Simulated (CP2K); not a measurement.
## Short convergence ladders for Tl (P-3m1, 2 atoms in the cell)

```xyz
2
Lattice="3.4496 0.0000 0.0000 -1.7248 2.9875 0.0000 0.0000 0.0000 5.5034" Properties=species:S:1:pos:R:3 pbc="T T T"
Tl     0.0000     1.9916     1.4259
Tl     1.7248     0.9958     4.1276
```

Base method: PBE, GPW, DZVP-MOLOPT-PBE-GTH basis, GTH-PBE potentials (POTENTIAL_UZH) in CP2K 2026.2.

Base settings: CUTOFF = 500 Ry; REL_CUTOFF = 40 Ry; SMEAR/METHOD = GAUSSIAN; SIGMA = 0.1 eV; KPOINTS/SCHEME = MONKHORST-PACK 5 5 3; XC_FUNCTIONAL = PBE; Tl/BASIS_SET = DZVP-MOLOPT-PBE-GTH-q13; Tl/POTENTIAL = GTH-PBE-q13; METHOD = GPW; EPS_DEFAULT = 1e-11.

Core times come from one kind of shared machine, to one figure; runs under 30 s give none.

**Shifted k-point meshes**

Only quantities that move along the ladder and can be compared are tabulated.

| KPOINTS/SCHEME | free energy less the last step's (meV/atom) | pressure (GPa) | largest difference of a force vector from the last step's (eV/Å) |
|---|---|---|---|
| MACDONALD 2 2 1 0 0 0.5 | 104.31 | 4.21 | 1.372 |
| MACDONALD 3 3 2 0.1666666667 0.1666666667 0 | 46.24 | 4.02 | 0.154 |
| MACDONALD 4 4 3 0 0 0.1666666667 | -50.41 | 3.80 | 0.039 |
| MACDONALD 6 6 3 0 0 0.1666666667 | -6.03 | 4.19 | 0.083 |
| MACDONALD 7 7 4 0.07142857143 0.07142857143 0 | -23.92 | 3.74 | 0.020 |
| MACDONALD 11 11 6 0.04545454545 0.04545454545 0 | 0.00 | 3.87 | 0.000 |

Coarsest KPOINTS/SCHEME that holds the free energy within 5 meV/atom: not settled: the last two steps still differ by 24 meV/atom, over half the tolerance, so the ladder does not show it.

Coarsest KPOINTS/SCHEME that holds the pressure within 0.2 GPa: not settled: the last two steps still differ by 0.13 GPa, over half the tolerance, so the ladder does not show it.

Coarsest KPOINTS/SCHEME that holds the forces within 0.01 eV/Å: not settled: the last two steps still differ by 0.020 eV/Å, over half the tolerance, so the ladder does not show it.

**The k-point mesh at a smearing width of 0.05 eV**

In this ladder: SIGMA = 0.05 eV. Moved along: GAMMA_CENTERED.

The second cell is the first with its lattice scaled by 0.98.

Only quantities that move along the ladder and can be compared are tabulated.

| KPOINTS/SCHEME | free energy less the last step's (meV/atom) | energy of the compressed cell less the first (meV/atom) | pressure (GPa) | largest difference of a force vector from the last step's (eV/Å) |
|---|---|---|---|---|
| MONKHORST-PACK 4 4 2 | 61.43 | 78.56 | 5.79 | 0.035 |
| MONKHORST-PACK 5 5 3 | 16.63 | 57.23 | 3.93 | 0.064 |
| MONKHORST-PACK 6 6 3 | 25.76 | 54.23 | 3.68 | 0.036 |
| MONKHORST-PACK 7 7 4 | 38.65 | 57.38 | 3.96 | 0.168 |
| MONKHORST-PACK 8 8 5 | 20.66 | 59.19 | 4.13 | 0.015 |
| MONKHORST-PACK 10 10 6 | 0.00 | 54.63 | 3.71 | 0.000 |

Coarsest KPOINTS/SCHEME that holds the pressure within 1 GPa of the last step, with all finer ones: MONKHORST-PACK 5 5 3; the step before is off by 2.1 GPa.

Coarsest KPOINTS/SCHEME that holds the free energy within 5 meV/atom: not settled: the last two steps still differ by 21 meV/atom, over half the tolerance, so the ladder does not show it.

Coarsest KPOINTS/SCHEME that holds the forces within 0.02 eV/Å: not settled: the last two steps still differ by 0.015 eV/Å, over half the tolerance, so the ladder does not show it.

**The width of Fermi-Dirac smearing**

In this ladder: SMEAR/METHOD = FERMI_DIRAC; SIGMA = default; KPOINTS/SCHEME = MONKHORST-PACK 8 8 5; GAMMA_CENTERED = T.

Narrow widths need finer meshes than wide ones, so the last steps can hold mesh noise.

Only quantities that move along the ladder and can be compared are tabulated; pressure and forces are left out, as mesh noise rules them at narrow widths.

| ELECTRONIC_TEMPERATURE | free energy less the last step's (meV/atom) | energy extrapolated to zero width less the last step's (meV/atom) | core time / last (rough) |
|---|---|---|---|
| 11604.5 K | -749.14 | -44.36 | 0.8 |
| 5802.26 K | -196.43 | -10.84 | 2 |
| 3481.36 K | -68.71 | -2.99 | 0.9 |
| 1160.45 K | 0.00 | 0.00 | 1 |

Widest ELECTRONIC_TEMPERATURE that holds the free energy within 5 meV/atom: not settled: the last two steps still differ by 69 meV/atom, over half the tolerance, so the ladder does not show it.

Widest ELECTRONIC_TEMPERATURE that holds the energy extrapolated to zero width within 2 meV/atom: not settled: the last two steps still differ by 3.0 meV/atom, over half the tolerance, so the ladder does not show it.

The extrapolation to zero width removes most of the smearing's effect on the energy.

On the base run: the starting cell has typed, rounded lattice constants, without a prior relaxation at this level. Its lattice was rescaled by up to half a per cent. One atom was moved a little off its site on purpose. Values carry the incompleteness of an atom-centred basis. In the base run, with a pressure of about 4 GPa the cell is away from its equilibrium volume at this level. Without a gap this mesh is coarse (it stands for a supercell whose shortest vector is 17 Å).

Left out of this page: 2 runs of the series outside the window shown, repeating another row's setting, or not comparable.
